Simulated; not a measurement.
LiAlO2 (R-3m, No. 166, 4 atoms in the cell; start mp-8001; another space group than a measured phase of this formula)

Computed with r²SCAN (PAW).

Numerical settings: plane-wave cutoff 560 eV, 14×14×14 k mesh, Fermi–Dirac smearing 0.01 eV, scalar-relativistic PAW data made under PBE.

Cell (relaxed at this level):

```
CELL_PARAMETERS angstrom
      1.39788     0.80706     4.71892
     -1.39788     0.80706     4.71892
      0.00000    -1.61413     4.71892
ATOMIC_POSITIONS crystal
  Li 0.00000 0.00000 0.00000
  Al 0.50000 0.50000 0.50000
  O  0.23846 0.23846 0.23846
  O  0.76154 0.76154 0.76154
```

| Property | Result |
|---|---|
| band gap | 7.48 eV (indirect) |
| smallest direct gap on the k points sampled | 7.61 eV |

The result took roughly 40 core-seconds.

A start named mp-… is a Materials Project structure, which need not be a measured phase.

The program is an electronic-structure code.
